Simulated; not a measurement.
# A series of runs on AlRu₂ (Fd-3m, 6 atoms in the cell)

Space group Fd-3m, origin choice 1 (No. 227); a = 7.2098 Å, b = 7.2098 Å, c = 7.2098 Å, α = 90.00°, β = 90.00°, γ = 90.00°

| atom | site | symmetry | x | y | z |
|---|---|---|---|---|---|
| Ru | 16d | .-3m | 0.6250 | 0.6250 | 0.6250 |
| Al | 8a | -43m | 0.0000 | 0.0000 | 0.0000 |
(The calculation used a cell of 6 atoms; values per cell refer to that cell.)

Base run A: PBE, self-consistent single point.

Its settings: kpoints.mp_grid.grid = 8 8 8; hamiltonian.xc = pbe; hamiltonian.pseudopotentials = {kind: paw} (the program's default PAW files); scf.occupations.method = fermi_dirac; scf.occupations.width = 0.0037 Ry.

The starting cell was generated: these elements placed on a structure prototype, without a prior relaxation; it need not be a known phase or ordering of this composition. Spin polarisation is off. In the base run, with a pressure of about -5 GPa the cell is away from its equilibrium volume at this level. The program's pressure includes its estimate of the finite-basis (Pulay) stress.

Absolute energies have different zeros for different potentials, functionals, Hubbard and dispersion terms and are not compared across them.

```json
[
 {"run": "A", "change": "base", "pressure (GPa)": "-4.50"},
 {"run": "B", "change": "magnetization.noncollinear: default → true; magnetization.spin_orbit: default → true [PBE with spin-orbit coupling]", "pressure (GPa)": "-4.34"},
 {"run": "C", "change": "hamiltonian.pseudopotentials: {kind: paw} (the program's default PAW files) → {kind: paw_fr}; magnetization.noncollinear: default → true; magnetization.spin_orbit: default → false", "pressure (GPa)": "-4.50"},
 {"run": "D", "change": "hamiltonian.xc: pbe → lda; magnetization.noncollinear: default → true; magnetization.spin_orbit: default → true [LDA (PW92) with spin-orbit coupling]", "pressure (GPa)": "-14.35"}
]
```

Run B against A: The pressure goes from -4.50 to -4.34 GPa.

Run D against A: The pressure goes from -4.50 to -14.35 GPa.

Keys are those of the program.
